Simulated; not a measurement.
cubic perovskite SrTiO3, (001) cell, strained to BaTiO3 +1.0% (untilted and non-polar, as the cell's symmetry holds it, where a distortion can lie lower; held in plane at the lattice of BaTiO3 strained by +1 %): strain +3.12 and +3.12 % in plane, -1.76 % along the normal after relaxing.

```
CELL_PARAMETERS angstrom
      4.05948     0.00000     0.00000
      0.00000     4.05948     0.00000
      0.00000     0.00000     3.86709
ATOMIC_POSITIONS crystal
  Sr 0.00000 0.00000 0.00000
  O  0.50000 0.50000 0.00000
  Ti 0.50000 0.50000 0.50000
  O  0.50000 0.00000 0.50000
  O  0.00000 0.50000 0.50000
```

Values marked by level come from PBE (plane waves to 420 eV, PAW); r2SCAN (plane waves to 500 eV, PAW); PBE with spin-orbit coupling (plane waves to 420 eV, PAW); HSE06 (plane waves to 420 eV, PAW); HSE06 with spin-orbit coupling (plane waves to 420 eV, PAW). Geometries and values that name no level are of the first. Values not marked SOC have no spin–orbit coupling; the runs are not spin-polarised; PBE gaps are too small against experiment. Its k-point mesh 8×8×8, Fermi–Dirac width 0.01 eV. HSE06 ran on meshes of its own (5×5×5, 4×4×5); its edges and gaps are taken over the mesh and over extra points off it, mostly where PBE has its edges.

All levels ran on one geometry.

```tsv
level	mesh	gap (eV)	valence edge over the mean potential (eV)	conduction edge (eV)
PBE	8×8×8	1.69	5.44	7.13
r2SCAN	8×8×8	2.05	5.11	7.16
HSE06	5×5×5	3.12	4.42	7.54
PBE+SOC	8×8×8	1.69	5.44	7.13
HSE06+SOC	4×4×5	3.11	4.43	7.53
```
